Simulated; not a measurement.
**A computed series for BAs: alloy series**

The parent structure is BAs in the zinc blende structure (space group F-43m, No. 216).

```cif
data_AsB
_chemical_formula_sum 'As1 B1'
_space_group_name_H-M_alt 'P 1'
_space_group_IT_number 1
_cell_length_a 3.40072
_cell_length_b 3.40072
_cell_length_c 3.40072
_cell_angle_alpha 60.000
_cell_angle_beta 60.000
_cell_angle_gamma 60.000
loop_
_space_group_symop_operation_xyz
  'x, y, z'
loop_
_atom_site_label
_atom_site_type_symbol
_atom_site_fract_x
_atom_site_fract_y
_atom_site_fract_z
_atom_site_occupancy
As1 As 0.75000 0.75000 0.75000 1
B1 B 0.00000 0.00000 0.00000 1
```

The other end (x = 1) is BP in the zinc blende structure (space group F-43m, No. 216): 11.76 Å³/atom, gap 1.25 eV.

P replaces a fraction x of As; each row is one arrangement (x, atoms in the cell, starting space group or random), fully relaxed.

Level of theory: PBE, PAW, 420 eV (no spin-orbit coupling).

Notes on the quantities. bowing parameter b of this ordering: Eg = [1−x] Eg[0] + x Eg[1] − b x [1−x]; gap character: in this cell's own zone, which can be folded; deviation of the volume from the linear: Vegard-type) interpolation.

| variant | bowing parameter b of this ordering | gap character | deviation of the volume from the linear |
|---|---|---|---|
| x(P) = 0.25, 8 atoms, P-4m2 | 1.4 eV | (withheld) | -0.2 % |
| x(P) = 0.25, 8 atoms, Pmm2 | 0.4 eV | indirect, Γ → Γ–Z (40 % along) | -0.3 % |
| x(P) = 0.25, 8 atoms, Cm | 0.4 eV | indirect, Γ → k = (0.400, 0.400, -0.167) in the run's primitive reciprocal basis | -0.2 % |
| x(P) = 0.333, 6 atoms, Imm2 | 0.4 eV | indirect, Γ → G₀–X (50 % along) | -0.3 % |
| x(P) = 0.5, 8 atoms, Cm | 0.3 eV | indirect, Γ → k = (0.400, 0.400, -0.167) in the run's primitive reciprocal basis | (withheld) |
| x(P) = 0.5, 8 atoms, Pmn2_1 | 0.5 eV | indirect, Γ → Γ–Z (40 % along) | -0.3 % |
| x(P) = 0.667, 6 atoms, I-4m2 | 0.7 eV | indirect, Γ → k = (0.143, 0.143, -0.143) in the run's primitive reciprocal basis | -0.3 % |

**Question.** Some entries are withheld; estimate them.

**Answer.** 
- x(P) = 0.25, 8 atoms, P-4m2, gap character: indirect, Γ → Z
- x(P) = 0.5, 8 atoms, Cm, deviation of the volume from the linear: -0.4 %

These are small ordered cells, not random alloys; other orderings at the same x differ. No phonon test of stability was made. k-point labels follow each cell's own Brillouin zone.
